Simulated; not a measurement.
Start of a relaxation of Ni-slab on cBN(111), H below, bare-slab (a run towards one local minimum of the spacing) (facing atoms over hollows or bridges; layers strained to one cell; started ferromagnetic):

```
CELL_PARAMETERS angstrom
      2.54673     0.00000     0.00000
     -1.27336     2.20553     0.00000
      0.00000     0.00000    32.05600
ATOMIC_POSITIONS crystal
  N  0.33333 0.66667 0.31351
  B  0.66667 0.33333 0.33003
  N  0.66667 0.33333 0.37901
  B  0.00000 0.00000 0.39552
  N  0.00000 0.00000 0.44450
  B  0.33333 0.66667 0.46102
  H  0.33333 0.66667 0.28076
  Ni 0.00000 0.00000 0.53121
  Ni 0.66667 0.33333 0.59389
  Ni 0.33333 0.66667 0.65656
  Ni 0.00000 0.00000 0.71924
```
Starting moments (μB, in the order of the record's atoms N B N B N B H Ni Ni Ni Ni): 0.0 0.0 0.0 0.0 0.0 0.0 0.0 0.7 0.7 0.7 0.7.

Method: PBE+D3(BJ) (plane waves to 420 eV, PAW). Scalar-relativistic, without spin–orbit coupling. Its k-point mesh 18×18×1, Fermi–Dirac width 0.05 eV. A dipole correction is on.

Held fixed: the whole cell; x and y of atoms 10, 11 are held; free forces relaxed under 0.012 eV/Å.

Problem. What does it relax into, and how much energy is released?

Solution. The energy falls by 0.486 eV, and the end has space group P3m1, which the start had and the run cannot lower; the largest move of an atom within the cell is 0.428 Å (Ni11).

```
CELL_PARAMETERS angstrom
      2.54673     0.00000     0.00000
     -1.27336     2.20553     0.00000
      0.00000     0.00000    32.05600
ATOMIC_POSITIONS crystal
  N  0.33333 0.66667 0.32063
  B  0.66667 0.33333 0.33682
  N  0.66667 0.33333 0.38469
  B  0.00000 0.00000 0.40179
  N  0.00000 0.00000 0.44960
  B  0.33333 0.66667 0.46756
  H  0.33333 0.66667 0.28812
  Ni 0.00000 0.00000 0.52146
  Ni 0.66667 0.33333 0.58376
  Ni 0.33333 0.66667 0.64492
  Ni 0.00000 0.00000 0.70589
```
Starting moments (μB, in the order of the record's atoms N B N B N B H Ni Ni Ni Ni): 0.0 0.0 0.0 0.0 0.0 0.0 0.0 0.7 0.7 0.7 0.7.
